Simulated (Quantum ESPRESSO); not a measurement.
**A series of runs on Sb11S18 (P1, 29 atoms in the cell)**

```
CELL_PARAMETERS angstrom
      6.86175     0.00000     0.00000
      2.19761     7.41389     0.00000
      2.35885     3.25557    14.89279
ATOMIC_POSITIONS crystal
  Sb 0.28476 0.21554 0.92230
  Sb 0.14700 0.86680 0.19660
  Sb 0.52516 0.57636 0.60999
  Sb 0.48338 0.93358 0.38622
  Sb 0.28263 0.71768 0.92075
  Sb 0.71493 0.29125 0.06778
  Sb 0.15242 0.36622 0.19316
  Sb 0.52293 0.05607 0.60894
  Sb 0.49381 0.42683 0.39306
  Sb 0.88818 0.12535 0.80127
  Sb 0.72162 0.78625 0.06449
  S  0.98486 0.99746 0.00263
  S  0.14026 0.31780 0.77413
  S  0.53372 0.42207 0.87654
  S  0.19806 0.77392 0.35859
  S  0.71779 0.58693 0.46046
  S  0.97776 0.50833 0.00515
  S  0.14168 0.83267 0.77276
  S  0.28606 0.91095 0.53825
  S  0.75473 0.73632 0.65649
  S  0.44217 0.08288 0.12798
  S  0.54853 0.91816 0.88775
  S  0.20029 0.26650 0.35647
  S  0.71776 0.09148 0.45963
  S  0.86684 0.17612 0.22175
  S  0.27988 0.41074 0.53705
  S  0.79936 0.22798 0.64197
  S  0.44533 0.57517 0.12636
  S  0.87116 0.67629 0.22338
```

Base run A: Quantum ESPRESSO with PBEsol, PSlibrary ultrasoft (PBE) pseudopotentials, self-consistent single point. The cell has an odd number of valence electrons (163); runs A to G are all without spin polarisation.

Its settings: ecutwfc = 45 Ry; ecutrho = 270 Ry; occupations = smearing; smearing = mp; degauss = 0.0036749 Ry; input_dft = pbesol; potentials = {Sb: Sb.pbe-n-rrkjus_psl.1.0.0.UPF, S: S.pbe-n-rrkjus_psl.1.0.0.UPF}; K_POINTS = automatic 3 2 1 0 0 0; conv_thr = 1e-10 Ry.

The starting cell comes from a database of computed structures (which also holds hypothetical and non-ambient phases and stackings), without a prior relaxation at this level. Without a gap this mesh is coarse (it stands for a supercell whose shortest vector is 15 Å).

Runs:
- B: input_dft: pbesol → default; pseudopotentials: {Sb: Sb.pbe-n-rrkjus_psl.1.0.0.UPF, S: S.pbe-n-rrkjus_psl.1.0.0.UPF} → {Sb: Sb.pz-n-rrkjus_psl.1.0.0.UPF, S: S.pz-n-rrkjus_psl.1.0.0.UPF} [LDA (PZ)]
- C: input_dft: pbesol → blyp [BLYP]
- D: input_dft: pbesol → wc [Wu-Cohen GGA]
- E: input_dft: pbesol → vdw-df2 [vdW-DF2]
- F: input_dft: pbesol → vdw-df-cx [vdW-DF-cx]
- G: input_dft: pbesol → rvv10 [rVV10]

```csv
run,pressure (GPa),largest force (eV/Å)
A,-2.39,0.203
B,-4.03,0.307
C,3.77,0.385
D,-2.21,0.189
E,4.83,0.721
F,-1.87,0.200
G,1.11,0.473
```

Run F against A: The pressure goes from -2.39 to -1.87 GPa and the largest force moves little (0.203 to 0.200 eV/Å).

Run C against A: The pressure goes from -2.39 to 3.77 GPa and the largest force goes from 0.203 to 0.385 eV/Å.

Run G against A: The pressure goes from -2.39 to 1.11 GPa and the largest force goes from 0.203 to 0.473 eV/Å.

Left out of this page: 3 runs of the series held back from this collection.
